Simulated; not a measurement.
**InP under load (space group Imm2): band-edge transport data**

Here is the system:

```
CELL_PARAMETERS angstrom
     -0.01581     2.93801     2.97002
      2.93801    -0.01581     2.97002
      2.92220     2.92220     0.00000
ATOMIC_POSITIONS crystal
  In 0.99911 0.99911 0.00089
  P  0.25089 0.25089 0.24911
```

Level of theory: r2SCAN with spin-orbit coupling, rigid bands (plane waves, PAW). Condition of this run: uniaxial stress along [110] of 1 GPa (compression positive) (the target of the relaxation). Geometry: cell and atoms relaxed with r2SCAN, then loaded as said.

| Property | Value |
|---|---|
| band gap | 0.99 eV |
| electron conductivity mass (300 K, dilute) | 0.085 (x), 0.085 (y), 0.087 (z) mₑ |
| hole conductivity mass (300 K, dilute) | 0.38 (x), 0.38 (y), 0.56 (z) mₑ |
| effective density of states N_c (300 K) | 5.9e17 cm⁻³ |
| effective density of states N_v (300 K) | 1.1e19 cm⁻³ |
| density-of-states mass, electrons | 0.082 mₑ |
| density-of-states mass, holes | 0.59 mₑ |
| Seebeck coefficient, n-type 1e19 cm⁻³, 300 K | -57 μV/K |
| Seebeck coefficient, p-type 1e19 cm⁻³, 300 K | 288 μV/K |
| best p-type power factor at 300 K for τ = 10 fs (best axis; densities from 1e16 to 1e21 cm⁻³ tried, whether or not they can be reached) | 12.9 μW/(cm·K²) at 3e20 cm⁻³ |

x, y and z are the cubic axes, not the principal axes under this load: holes are much lighter along [110] than along [1-10], which the equal x and y values don't show.

Rigid bands; masses and Seebeck coefficients take one relaxation time τ for all states and one kind of carrier; polarons and phonon drag are left out.
